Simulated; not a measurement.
CdGa2Se4, response to strain

The reference is CdGa2Se4 (space group I-4, No. 82; a = 5.868 Å, c = 10.979 Å). Axes: x, y, z lie along a, b, c of the conventional cell.

Strains are applied to the cell and any free atomic positions relax; under biaxial strain the out-of-plane vector relaxes too.

Level of theory: PBE, spin-orbit coupling left out.

Notes on the quantities. energy relative to the base: free energy F; in-plane stress: mean in-plane stress (compression positive).

```tsv
change	out-of-plane strain	energy relative to the base	in-plane stress
base	–	0 meV/atom	–
biaxial strain −3.00 %, plane normal [001], relaxed out of plane	+3.15 %	+6.4 meV/atom	+1.3 GPa
biaxial strain −2.25 %, plane normal [001], relaxed out of plane	(withheld)	(withheld)	(withheld)
biaxial strain −1.50 %, plane normal [001], relaxed out of plane	+1.60 %	+1.5 meV/atom	+0.6 GPa
biaxial strain −0.75 %, plane normal [001], relaxed out of plane	+0.81 %	+0.4 meV/atom	+0.3 GPa
```

### Question
Complete the table.

### Answer

- biaxial strain −2.25 %, plane normal [001], relaxed out of plane, out-of-plane strain: +2.38 %
- biaxial strain −2.25 %, plane normal [001], relaxed out of plane, energy relative to the base: +3.5 meV/atom
- biaxial strain −2.25 %, plane normal [001], relaxed out of plane, in-plane stress: +1.0 GPa

Stability against distortions was not tested.
